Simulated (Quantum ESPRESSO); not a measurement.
# Refining one setting for YNi2Ge2 (I4/mmm, 5 atoms in the cell)

```
CELL_PARAMETERS angstrom
     -2.02351     2.02351     4.85139
      2.02351    -2.02351     4.85139
      2.02351     2.02351    -4.85139
ATOMIC_POSITIONS crystal
  Y  0.00000 0.00000 0.00000
  Ni 0.25000 0.75000 0.50000
  Ni 0.75000 0.25000 0.50000
  Ge 0.62937 0.62937 0.00000
  Ge 0.37063 0.37063 0.00000
```

Computed with PBEsol, PSlibrary ultrasoft (PBE) pseudopotentials (plane waves; Quantum ESPRESSO).

The starting cell comes from a database of computed structures (which also holds hypothetical and non-ambient phases and stackings), without a prior relaxation at this level. Spin polarisation is off.

Held fixed: occupations = smearing; smearing = marzari-vanderbilt; degauss = 0.019992 Ry; input_dft = pbesol; K_POINTS = automatic 9 9 9 0 0 0; conv_thr = 1e-10 Ry; mixing_beta = 0.4. Moved along with it: ecutrho.

ΔF is the free energy per atom less that of the last row (75 Ry).

```
ecutwfc  ΔF (meV/atom)  pressure (GPa)  largest force (eV/Å)  plane waves  iterations
-------  -------------  --------------  --------------------  -----------  ----------
20 Ry           2977.7         -138.03                 0.001          833          15
25 Ry            469.3          -31.85                 0.035         1150          13
30 Ry             72.3           -5.17                 0.049         1503          15
35 Ry             35.5           -0.85                 0.060         1890          14
40 Ry             29.4           -1.22                 0.055         2315          15
45 Ry                …           -1.45                 0.052         2751          15
50 Ry              7.9           -1.19                 0.051         3240          15
57 Ry                …           -0.83                 0.052         3916          15
65 Ry             1.76           -0.79                 0.052         4766          14
75 Ry             0.00           -0.81                 0.052         5909          15
```

What belongs in the gaps?


- 45 Ry, ΔF (meV/atom): 17.4
- 57 Ry, ΔF (meV/atom): 2.9
